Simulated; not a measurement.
Worked calculations on one periodic cell of amorphous alumina (Al$_{42}$O$_{63}$): Al42O63, 105 atoms, volume 1121.3 Å³, made by a melt-quench on the CHGNet potential and relaxed with DFT. O atoms were pushed apart under 1.9 Å during the dynamics, to hinder bonds among them. It is a model cell: composition and starting density were chosen by hand, and all elements were melted together. Computed with PBE, scalar-relativistic without spin-orbit coupling (plane waves to 420 eV, PAW). Sampling: a 2×2×2 Γ-centred mesh; Fermi-Dirac width 0.02 eV; no spin polarisation. Its volume was relaxed, its shape was free, and it stands at a mean pressure of 0.0 GPa with stress components up to 0.0 GPa; the relaxation ran on the zone centre alone. Its density went from a set 3.19 to 3.17 g/cm³. The cell is small and was quenched far faster than a real film, so it is one sample of the glass.

Total energies at the same level (extrapolated to zero smearing): the glass cell -58464.940 eV at 0.0 GPa; corundum, relaxed, -5569.6090 eV for 10 atoms.

Task: How much energy would crystallisation to that phase release at 0 K?

Result: Per atom: -58464.940/105 − (-5569.6090/10) = -556.8090 − (-556.9609) = +0.1519 eV. A formula unit has 5 atoms, so this is 5 × 0.1519 = 0.760 eV, or 73 kJ/mol (1 eV = 96.485 kJ/mol). Read it as an upper bound for a slowly cooled glass; no measured value is set beside it.

Task: Count formal charges (Al +3, O -2). What does the count lead one to expect at the Fermi level, and what does the calculation give?

Result: 42 × (+3) + 63 × (-2) = 0. The charges balance, so the anion-derived valence states can be full and a gap can open. On this mesh the highest filled and lowest empty level lie 3.28 eV apart; localised defect or tail levels set that (at the zone centre the more localised edge state sits most on one O atom with neighbours Al 1.71 Å, Al 1.79 Å), and the nearest spread-out levels lie 4.0 eV apart.
